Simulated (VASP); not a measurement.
# Mg2Ge: transverse stress against strain

Mg2Ge (antifluorite, Fm-3m, 21.917 Å³/atom and stress up to 0.13 GPa in the relaxed cell, cube axes along x, y and z) under a strain ε along a cube axis (axis z), the other axes held. PBE in VASP (plane waves, PAW), 480 eV, 8×8×8 Γ-centred mesh, Gaussian smearing 0.05 eV; ions are relaxed, or left where forces stay under 0.02 eV/Å, within the symmetry of each cell. Stress is positive for a compressed cell.

Here s stands for strain and y for stress xx.

| strain (%) | stress xx (GPa) |
|---|---|
| -1.50 | 0.49 |
| -1.00 | 0.36 |
| -0.50 | 0.25 |
| 0.00 | 0.13 |
| 0.50 | 0.03 |
| 1.00 | -0.07 |
| 1.50 | -0.17 |
| 3.00 | ? |

The 7 complete rows are fitted with a straight line, y against s. Means: s 0, y 0.146. About the means, the sum of products is -1.5300 and the sum of squares of s is 7.0000; the slope is their ratio. Least squares gives y = 0.146 - 0.2186·s. Residuals (row less fit): 0.016, -0.005, -0.005, -0.016, -0.007, 0.003, 0.012; standard error 0.012 (degrees of freedom: 5). The slope gives the elastic constant C12 = 21.9 ± 0.5 GPa (± standard error of the fit, which holds the terms cut off).

### Question
Estimate the missing y (s = 3.00); what did the run itself give?

### Answer
y = 0.146 - 0.2186 × 3.0 = -0.510 GPa. The calculation gives -0.44 GPa, 0.070 GPa above the prediction (7.5 % of the range of y in the table). The row lies outside the fitted rows, so this is an extrapolation. From the scatter of the fitted rows alone, a prediction at this place has a standard error of 0.019 GPa, so the miss is 3.7 times that.

A polynomial of degree 2 through the 12 other runs of the series gives -0.43 there, so most of the miss is curvature that the fit leaves out. Rows are the converged runs of the series near zero and its far end, less any whose ions stayed unrelaxed beside relaxed ones; series whose fitted rows scatter by over a few per cent of the range, as at a crossing or softening among them, aren't shown in this form. Most that stay on the fit to the last digits aren't either.
